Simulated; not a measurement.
Given:

```yaml
crystal:
  lattice:
    - [0.00000, 3.17810, 3.17810]
    - [3.17810, 0.00000, 3.17810]
    - [3.17810, 3.17810, 0.00000]
  atoms:
    - { symbol: In, position: [0.00000, 0.00000, 0.00000] }
    - { symbol: Sb, position: [0.25000, 0.25000, 0.25000] }
```

The numbers are results of r2SCAN with spin-orbit coupling, rigid bands (plane waves, PAW), not measurements. Condition of this run: hydrostatic pressure of 3.9 GPa (compression positive) (the target of the relaxation). The zinc-blende structure is kept, though real InSb turns into a denser, metallic phase at such pressures. Geometry: cell and atoms relaxed with PBEsol, then loaded as said.

Predict the hole conductivity mass (n e² τ/σ) at 300 K, by direction if it differs.

0.29 mₑ.

What conductivity effective mass do dilute electrons have at 300 K?

0.036 mₑ.

And the band gap?

0.37 eV at this level; semilocal functionals usually fall short of the measured gap.

Rigid bands, one relaxation time for all states, no polarons. Geometry: cell and atoms relaxed with PBEsol.
